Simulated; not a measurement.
A 96-atom cell of extra hole seeded on O in polar orthorhombic HfO2, charge +1, off equilibrium (a step of a relaxation). Method: PBE, PAW (plane waves to 420 eV). 2×2×2 shifted k-points, spin-polarised from a moment of 1 μB. The relaxation began from host sites, with small random moves.

```
96
Lattice="10.588 0.000 0.000 0.000 10.138 0.000 0.000 0.000 10.202" Properties=species:S:1:pos:R:3 pbc="T T T"
Hf     0.151     1.353     1.298
Hf     2.506     1.395     3.852
Hf     2.822     3.731     1.316
Hf     5.124     3.731     3.874
O      0.765     0.319     3.114
O      1.190     2.705     0.056
O      1.415     2.761     2.593
O      1.923     0.350     0.580
O      3.353     4.720     3.145
O      3.874     2.341     0.062
O      4.055     2.319     2.615
O      4.590     4.720     0.604
Hf     0.204     1.355     6.391
Hf     2.479     1.353     8.965
Hf     2.801     3.731     6.451
Hf     5.135     3.717     8.978
O      0.705     0.349     8.270
O      1.236     2.714     5.116
O      1.433     2.728     7.705
O      1.973     0.372     5.709
O      3.371     4.739     8.260
O      3.825     2.342     5.154
O      4.084     2.356     7.702
O      4.575     4.718     5.701
Hf     0.176     6.418     1.304
Hf     2.461     6.428     3.857
Hf     2.833     8.812     1.324
Hf     5.104     8.768     3.873
O      0.703     5.431     3.139
O      1.204     7.799     0.060
O      1.392     7.800     2.600
O      1.924     5.407     0.593
O      3.361     9.808     3.106
O      3.869     7.423     0.051
O      4.078     7.395     2.590
O      4.585     9.792     0.595
Hf     0.190     6.415     6.432
Hf     2.479     6.435     8.979
Hf     2.805     8.784     6.414
Hf     5.130     8.784     8.969
O      0.722     5.424     8.254
O      1.206     7.785     5.169
O      1.433     7.798     7.719
O      1.946     5.415     5.684
O      3.370     9.802     8.232
O      3.854     7.410     5.139
O      4.072     7.418     7.697
O      4.555     9.819     5.669
Hf     5.490     1.344     1.316
Hf     7.767     1.363     3.894
Hf     8.118     3.700     1.332
Hf    10.412     3.727     3.841
O      6.005     0.336     3.147
O      6.526     2.712     0.041
O      6.694     2.732     2.601
O      7.240     0.342     0.583
O      8.646     4.715     3.148
O      9.187     2.333     0.030
O      9.375     2.353     2.605
O      9.879     4.710     0.581
Hf     5.452     1.352     6.431
Hf     7.778     1.353     8.956
Hf     8.113     3.744     6.425
Hf    10.422     3.721     8.951
O      6.010     0.341     8.240
O      6.499     2.715     5.154
O      6.726     2.718     7.686
O      7.217     0.346     5.670
O      8.653     4.739     8.239
O      9.168     2.349     5.137
O      9.381     2.346     7.665
O      9.861     4.732     5.686
Hf     5.468     6.420     1.314
Hf     7.755     6.418     3.857
Hf     8.097     8.783     1.324
Hf    10.384     8.748     3.876
O      5.992     5.415     3.139
O      6.508     7.800     0.043
O      6.711     7.806     2.601
O      7.235     5.400     0.591
O      8.692     9.790     3.133
O      9.153     7.428     0.060
O      9.362     7.390     2.612
O      9.884     9.787     0.595
Hf     5.452     6.420     6.428
Hf     7.770     6.428     8.978
Hf     8.098     8.787     6.423
Hf    10.415     8.788     8.978
O      6.009     5.412     8.242
O      6.506     7.792     5.139
O      6.723     7.792     7.693
O      7.220     5.422     5.691
O      8.663     9.801     8.220
O      9.161     7.436     5.121
O      9.369     7.414     7.682
O      9.848     9.814     5.670
```

### Question
Which atoms (counted from 1) feel the largest forces, and how much energy is released by the end of this relaxation?

### Answer

```tsv
atom	Fx	Fy	Fz	size (eV/Å)
O22	0.52	0.32	0.28	0.67
O81	-0.42	0.42	-0.02	0.60
O6	0.36	0.29	-0.35	0.58
Hf15	0.35	-0.12	-0.44	0.58
Hf76	0.46	0.26	-0.23	0.57
```
Relaxation lowers the energy by 0.27 eV. PBE leaves the hole spread over many O atoms rather than trapped on the one where it was seeded, so this energy comes mainly from undoing the random moves, not from forming a polaron.
